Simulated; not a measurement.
Cells marked so need not be the phases stable at ambient conditions, and some may be hypothetical.

The gap is the functional's own. No spin-orbit coupling. Mid-gap values are interpolated on the energy grid.

A. ZnO (P6_3mc, wurtzite, 4 atoms a cell, 11.8 Å³ an atom), along the normal of (111)
B. BP (P6_3mc, wurtzite, not sure to be the ambient phase, 4 atoms a cell, 11.6 Å³ an atom), along the normal of (100)
C. TePb (Fm-3m, rock salt, 2 atoms a cell, 33.8 Å³ an atom), along the normal of (110)
D. BaO (Fm-3m, rock salt, 2 atoms a cell, 21.7 Å³ an atom), along the normal of (111)

Question: Order them by mid-gap decay constant of the slowest evanescent state (highest first) at the level r2SCAN.

Answer: D (0.36 1/Å), B (0.16 1/Å), A (0.13 1/Å), C (0.07 1/Å)
